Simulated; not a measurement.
What biaxial strain −2.00 %, plane normal [001], relaxed out of plane does to PtSe2

Take PtSe$_{2}$ in the CdI2 type structure (space group P-3m1, No. 164; a = 3.739 Å, c = 4.635 Å; layered; relaxed with 0.1 eV smearing) as the base. Axes: x lies along a and z along c of the hexagonal cell.

The change: biaxial strain −2.00 %, plane normal [001], relaxed out of plane (Cartesian); in-plane vectors clamped, the third vector and the atoms free.

Computed with DFT with PBEsol-D3(BJ), PAW potentials and a 420 eV plane-wave cutoff, no spin-orbit coupling. k-mesh 18×18×13 (Γ-centred); smearing 0.1 eV (Fermi–Dirac).

| quantity | base | changed | shift |
|---|---|---|---|
| volume per atom | 18.70 Å³ | 18.44 Å³ | -0.26 Å³ |
| space group | P-3m1 (No. 164) | P-3m1 (No. 164) | – |
| shortest interatomic distance | 2.500 Å | 2.486 Å | -0.014 Å |
| pressure (mean of the normal stresses, compression positive) | 0.0 GPa | 2.9 GPa | +2.9 GPa |
| band gap | zero | zero | – |
| out-of-plane strain | – | +2.66 % | – |
| mean in-plane stress (compression positive) | – | +4.4 GPa | – |

Stability against distortions was not tested. The final runs are not spin-polarised.
